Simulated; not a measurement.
Reference: GaSe (R3m), PBEsol+D3BJ, rigid bands (plane waves, PAW, scalar-relativistic); axes and stresses refer to this cell.

```
GaSe
1.0
    1.85505     1.07101     7.69493
   -1.85505     1.07101     7.69493
    0.00000    -2.14202     7.69493
Ga Se
2 2
Direct
  0.94756   0.94756   0.94756
  0.05204   0.05204   0.05204
  0.23005   0.23005   0.23005
  0.43635   0.43635   0.43635
```

The Seebeck coefficient, p-type 1e19 cm⁻³ is 222 μV/K, the electron mass along x is 0.30 mₑ and the electron mass along z comes out as 0.26 mₑ.

Task: Change: spin-orbit coupling switched on. What happens to Seebeck coefficient, p-type 1e19 cm⁻³, electron mass along x, electron mass along z?

Result: Seebeck coefficient, p-type 1e19 cm⁻³ falls to 211 μV/K; electron mass along x moves little, to 0.31 mₑ; electron mass along z moves little, to 0.26 mₑ.

Masses are for dilute carriers at 300 K, harmonic means over directions unless an axis is named. Seebeck coefficients are for the stated density at 300 K, with one relaxation time for all states and whether or not that doping can be reached. Spin-orbit coupling is left out unless a row names it. 

Computed structure with no diffraction record at hand here (it may be known, metastable or hypothetical): GaSe (R3m). PBEsol with a dispersion correction tends to overbind, so the cell can be several per cent short, in bad cases over ten, which usually narrows a gap: GaSe (R3m).
